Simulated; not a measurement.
**Si2N2O (Cmc2₁, No. 36), enthalpy of formation**

Reference value: -1.964 eV/atom (measured, 298 K, copied from a table, unchecked, no zero-point or thermal correction; as tabulated in NASA TM-4513).

Which of these levels comes closest to the reference?
(A) PBEsol
(B) PBE0
(C) PBE
(D) LDA

D, LDA

```tsv
level (code)	value (eV/atom)	difference (eV/atom)
LDA	-1.966	-0.002
PBE	-1.606	+0.358
PBEsol	-1.731	+0.233
PBE0	-1.740	+0.224
```

Closest of these to the reference: LDA (-0.002 eV/atom). PBE (+0.358 eV/atom) lies farthest from it. Of these only LDA lands within 0.1 eV/atom.

The measured value isn't corrected to a static lattice, so vibrations enter the comparison. A second code gives values lower by about 0.08 eV per nitrogen atom, which is more than LDA's difference here, so LDA's near-exact match shouldn't be taken to the last digits.  Values are at the level's own equilibrium cell; PBE0 at the PBEsol cell. The program's density-functional and Hartree–Fock values are scalar-relativistic unless marked +SOC, with PAW data made under PBE.

Differences are worked out from the printed values.
